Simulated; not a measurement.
Stackings of close-packed AlAs layers, whether or not another structure of AlAs lies lower:

A. AlAs, stacking ACBABCBCBC
B. AlAs, stacking ACBACBCBC
C. AlAs, stacking ACBCBABABACACBCBCBABACAC
D. AlAs, stacking ABC

Levels used, each named beside its values: PBE (plane waves to 420 eV, PAW); HSE06 (plane waves to 420 eV, PAW). Geometries and values that name no level are of the first. Spin–orbit coupling is left out; PBE gaps are too small against experiment. HSE06 ran on meshes of its own (6×6×6); its edges and gaps are taken over the mesh and over extra points off it, mostly where PBE has its edges.

Task: Order them by energy over the cubic form, lowest first.

Result: D (0.0 meV/atom), B (2.3 meV/atom), A (3.1 meV/atom), C (4.0 meV/atom)
